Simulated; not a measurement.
# Response to strain in Al2Au

The reference is Al₂Au (space group Fm-3m, No. 225; a = 6.0611 Å; relaxed with 0.1 eV smearing). Axes: x, y, z lie along the cube axes.

Strains are applied to the cell and any free atomic positions relax; under biaxial strain the out-of-plane vector relaxes too.

Level of theory: DFT with PBE, PAW potentials and a 420 eV plane-wave cutoff, no spin-orbit coupling.

```csv
"biaxial strain, plane normal [001], relaxed out of plane (%)",out-of-plane strain (%)
-3,4.17
-2.5,3.43
-2,2.69
-1.5,?
-1,1.30
-0.5,0.64
0,0.00
```

### Question
Fit ε⊥ = −νε + γε² (strains in %) to the rows shown and predict the withheld row.

### Answer
Least squares on the printed values gives ν = 1.26 (the biaxial Poisson response) and γ = 0.045 (largest residual 0.01 %); this predicts 1.99 %, and the run gives 1.99 %, in agreement.

No phonon test of stability was made.
